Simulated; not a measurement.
**Gaps of 9 crystals under biaxial stress in the (001) plane**

Cells relaxed with PBEsol to the stress (compression positive), bands by r2SCAN with spin-orbit coupling, rigid bands (plane waves, PAW). The strain is in the plane.

| Crystal | gap unloaded (eV) | tension (GPa) | strain (%) | gap (eV) | compression (GPa) | strain (%) | gap (eV) |
|---|---|---|---|---|---|---|---|
| diamond-structure Si (Fd-3m) | 0.745 | -1.80 | 1.10 | 0.561 | 1.80 | -1.03 | 0.619 |
| zincblende GaAs (F-43m) | 0.891 | -1.20 | 1.09 | 0.745 | 1.20 | -1.01 | 0.939 |
| zincblende CdTe (F-43m) | 1.006 | -0.50 | 1.28 | 0.944 | 1.50 | -3.39 | 0.961 |
| zincblende BAs (F-43m) | 1.300 | -3.20 | 1.07 | 1.092 | 3.20 | -0.99 | 1.163 |
| zincblende BP (F-43m) | 1.383 | -4.00 | 1.07 | 1.172 | 4.00 | -0.99 | 1.244 |
| zincblende SiC (F-43m) | 1.711 | -5.00 | 1.21 | 1.503 | 5.00 | -1.12 | 1.595 |
| zincblende GaP (F-43m) | 1.806 | -1.40 | 1.02 | 1.650 | 1.40 | -0.96 | 1.697 |
| zincblende GaN (F-43m) | 2.166 | -4.00 | 1.64 | 1.970 | 4.00 | -1.47 | 2.208 |
| zincblende AlN (F-43m) | 3.931 | -4.50 | 1.81 | 3.716 | 4.50 | -1.54 | 3.845 |

### Question
Work out the change of the gap per unit strain on each side. Which crystal answers most strongly to tension, and does the size follow the gap?

### Answer
| Crystal | tension (eV) | compression (eV) |
|---|---|---|
| Si (Fd-3m) | -17 | 12 |
| GaAs (F-43m) | -13 | -4.8 |
| CdTe (F-43m) | -4.8 | 1.3 |
| BAs (F-43m) | -19 | 14 |
| BP (F-43m) | -20 | 14 |
| SiC (F-43m) | -17 | 10 |
| GaP (F-43m) | -15 | 11 |
| GaN (F-43m) | -12 | -2.9 |
| AlN (F-43m) | -12 | 5.6 |

Strongest under tension, with those that 0.01 eV in the gaps can't tell from it: BAs (F-43m), BP (F-43m). The rank correlation of the size under tension with the unloaded gap is -0.20. In 7 of 9 crystals the two values differ in sign, so the gap falls both ways and has its maximum somewhere between the two loads, not necessarily at zero load (CdTe's compression reaches 3.39% strain).

Gaps are resolved to about 0.01 eV, and the values are means up to the load shown; the lowest valley can differ between crystals and loads. Every relaxation keeps its starting phase, so transitions and fracture can't show.

GaN (F-43m) is not the form stable at room temperature and pressure; it is a metastable, high-pressure, high- or low-temperature or hypothetical form. AlN (F-43m) is not the form stable at room temperature and pressure; it is a metastable, high-pressure, high- or low-temperature or hypothetical form.
